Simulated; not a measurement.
Adsorption energy and surface dipole of N on the 1x1 (111) surface of rock-salt TiN (cut with top plane Ti), one in a 1x1 cell, started at the site 'bridge Ti-Ti (span 3.0 Å)', worked from the runs' numbers; total energies count from the potentials' own zero.

Host crystal: rock-salt TiN, a metal or without a clear band gap (PBE).

Calculation: PBE (plane waves to 420 eV, PAW).

Model: 8-atom slab, 7.2 Å thick at the start under the adsorbate (thin: gaps and levels are the slab's own), 10x10x1 mesh, Fermi-Dirac 0.1 eV, dipole correction, 3 atoms held, the rest relaxed; start symmetry kept, larger cells not searched; no spin, no spin-orbit, no U, no dispersion correction. At the end it is bonded to 3 Ti. In PBE it is, or lies within 0.03 eV of, the lowest of the starts that converged.

```json
[
 {"quantity": "slab with the adsorbate", "value": "-11545.150 eV"},
 {"quantity": "clean slab, same cell and mesh", "value": "-11159.373 eV"},
 {"quantity": "reference, ½ N2(g)", "value": "-384.013 eV"},
 {"quantity": "area of the cell", "value": "7.81 Å²"},
 {"quantity": "change of the step from the bottom to the top vacuum level", "value": "1.992 eV"}
]
```

Task: What is the adsorption energy against this reference?

Result: E(slab + adsorbate) − E(slab) − E(reference) = -1.76 eV, so in this state the adsorbate is more stable than in the reference, at a coverage of 12.80 a nm².

Task: What dipole does adsorption add to the slab along the outward normal (Helmholtz relation, ε₀ = 0.005526 e/(V·Å))?

Result: p = −ε₀·A·ΔV = -0.086 e·Å = -0.41 D; its negative end points to the vacuum, which raises the vacuum level.
